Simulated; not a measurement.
**Quick settings and what they miss: P₂Pd (C2/c, 6 atoms in the cell)**

Self-consistent single point.

```yaml
crystal:
  lattice:
    - [3.50081, -2.97617, 0.00000]
    - [3.50081, 2.97617, 0.00000]
    - [-3.14084, 0.00000, 5.08458]
  atoms:
    - { symbol: P, position: [0.06130, 0.31040, 0.33399] }
    - { symbol: P, position: [0.93870, 0.68960, 0.66601] }
    - { symbol: P, position: [0.68960, 0.93870, 0.16601] }
    - { symbol: P, position: [0.31040, 0.06130, 0.83399] }
    - { symbol: Pd, position: [0.50000, 0.00000, 0.50000] }
    - { symbol: Pd, position: [0.00000, 0.50000, 0.00000] }
```

Computed with PBEsol, harder PAW files (source: dft) made with PBE (plane waves).

Base settings: basis.ecutwfc = 44.1 Ry; kpoints.mp_grid.grid = 8 8 7; hamiltonian.xc = pbesol; hamiltonian.pseudopotentials = {kind: paw, source: dft}; scf.occupations.method = gaussian; scf.occupations.width = 0.0015 Ry.

Tight run (finer mesh or higher cutoff; not a proven limit): basis.ecutwfc: 44.1 Ry → 61.7 Ry; kpoints.mp_grid.grid: 8 8 7 → 11 11 10; scf.convergence.dr2_threshold: default (1e-07 eV) → 1e-09 eV. It gave top of the valence band (on the code's own zero) 10.36 eV; gap on the k-point mesh 0.35 eV; pressure -8.02 GPa; largest force (vector length) 0.232 eV/Å.

Quick runs, as changes from the base:
- A: the base itself
- B: basis.ecutwfc: 44.1 Ry → 35.3 Ry; kpoints.mp_grid.grid: 8 8 7 → 6 6 6; scf.occupations.method: gaussian → methfessel_paxton; scf.occupations.width: 0.0015 Ry → 0.0147 Ry
- C: basis.ecutwfc: 44.1 Ry → 22 Ry; kpoints.mp_grid.grid: 8 8 7 → 4 4 4; hamiltonian.xc: pbesol → lda; scf.occupations.width: 0.0015 Ry → 0.0147 Ry; scf.convergence.dr2_threshold: default (1e-07 eV) → 0.0001 eV [LDA (PW92)]
- D: basis.ecutwfc: 44.1 Ry → 35.3 Ry; kpoints.mp_grid.grid: 8 8 7 → 2 2 2; scf.occupations.method: gaussian → fermi_dirac; scf.occupations.width: 0.0015 Ry → 0.02 Ry; scf.convergence.dr2_threshold: default (1e-07 eV) → 0.001 eV
- E: basis.ecutwfc: 44.1 Ry → 26.5 Ry; kpoints.mp_grid.grid: 8 8 7 → 6 6 6; scf.occupations.method: gaussian → methfessel_paxton; scf.occupations.width: 0.0015 Ry → 0.02 Ry; kpoints.mp_grid.shift: default → 0.5 0.5 0.5
- F: basis.ecutwfc: 44.1 Ry → 26.5 Ry; kpoints.mp_grid.grid: 8 8 7 → 3 3 3; kpoints.mp_grid.shift: default → 0.5 0.5 0.5

Energies are extrapolated to zero smearing width, which holds to low order in the width alone.

Dashes: gap of B, C, D, E, left out as unsure on this mesh or at this smearing; energy of C, another energy zero.

Gaps are read on each run's own mesh, which may miss the band edges.

† marks runs with another functional, U, potentials or spin treatment: their distance from the tight run is not a convergence error alone.

The count of work is k-points × plane waves × bands × iterations; it is no time. 

Pressures in the table are the program's without its Pulay estimate, at a fixed set of plane waves; the tight run's value above holds the estimate.

The starting cell comes from a database of computed structures (which also holds hypothetical and non-ambient phases and stackings), without a prior relaxation at this level. Its lattice was rescaled by a random factor within 2.5 % of one. In the base run, with a pressure of about -8 GPa the cell is away from its equilibrium volume at this level.

```
run  energy less tight (meV/atom)  pressure less tight (GPa)  largest miss in a force vector (eV/Å)  gap on the mesh less tight (eV)  count of work / tight
---  ----------------------------  -------------------------  -------------------------------------  -------------------------------  ---------------------
A                             0.2                       0.00                                  0.001                            0.106                   0.19
B                            17.6                      -1.88                                  0.001                                –                  0.073
C†                              –                    -136.73                                  0.053                                –                 0.0098
D                            40.5                      -1.15                                  0.322                                –                 0.0046
E                           677.2                     -38.91                                  0.062                                –                  0.043
F                           681.3                     -38.95                                  0.098                            0.643                 0.0068
```

Among the runs at the tight run's level, the energy misses run from 0.2 to 681.3 meV/atom.

Left out of this page: 2 runs of the series with a known weakness of the program.

Keys are those of the program.
